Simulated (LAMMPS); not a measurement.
Consider a melt of Al (fcc) with 90 % of Al sites Cu, 2048 atoms, cooled from 1840 K to 300 K at 1e+13 K/s, at zero pressure in molecular dynamics.

Level of theory: classical MD, pair style eam/alloy, file AlCu.eam.alloy, run in LAMMPS.

**Question.** Estimate the most common Al-Cu-Cu angle, the coordination number of Al by Al, the enthalpy per atom for this model.

**Answer.** most common Al-Cu-Cu angle: in the 3° bin centred on 58.5° (mean of all 96°); coordination number of Al by Al: 0.68 (counted to 3.46 Å); enthalpy per atom: -3.450 eV (one sample).

The sample crystallised on cooling, so these values belong to a largely crystalline solid, not a glass. Caution: the cell keeps the atom count and shape of the starting crystal, which eases freezing.
